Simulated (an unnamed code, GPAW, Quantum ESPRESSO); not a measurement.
## TiCo (Pm-3m, 2 atoms in the cell) computed with different codes at matched settings

Self-consistent single point.

```
CELL_PARAMETERS angstrom
      2.92310     0.00000     0.00000
      0.00000     2.92310     0.00000
      0.00000     0.00000     2.92310
ATOMIC_POSITIONS crystal
  Ti 0.00000 0.00000 0.00000
  Co 0.50000 0.50000 0.50000
```
Moments meant for the start (each program seeds them in its own way; μB, in the order of the atoms Ti Co): 1.0 3.0.

Shared settings, as the unnamed code writes them: kpoints.mp_grid.grid = 15 15 15; scf.occupations.method = gaussian; scf.occupations.width = 0.272 eV. Potentials and cutoffs stand in the table.

```csv
code,model,pressure (GPa),cutoff
GPAW,"LDA (Perdew-Wang 92), GPAW PAW datasets LDA (gpaw-data 1.0.1)",-3.55,850 eV
unnamed code,"LDA (PW92), PAW files made with PBE",-4.31,default
Quantum ESPRESSO,"LDA (PZ), PSlibrary PAW (LDA) pseudopotentials",-3.73,60 Ry
```

The starting moments vanished in all three programs: each run ended non-magnetic, so the pressures compare the same magnetic state.

The spread over the programs that give each value: pressure within 0.76 GPa.

The unnamed code's pressure is given at a fixed set of plane waves, as the other plane-wave codes print theirs; with its correction for the finite basis it is -4.24 GPa. The same LDA comes in different parametrisations, which differ slightly.

The starting cell comes from a database of computed structures (which also holds hypothetical and non-ambient phases and stackings), without a prior relaxation at this level. Its lattice was rescaled by a random factor within 2.5 % of one.

Left out of this page: Elk and FLEUR (not drawn, or without a comparable value).

Keys are those of the unnamed code.
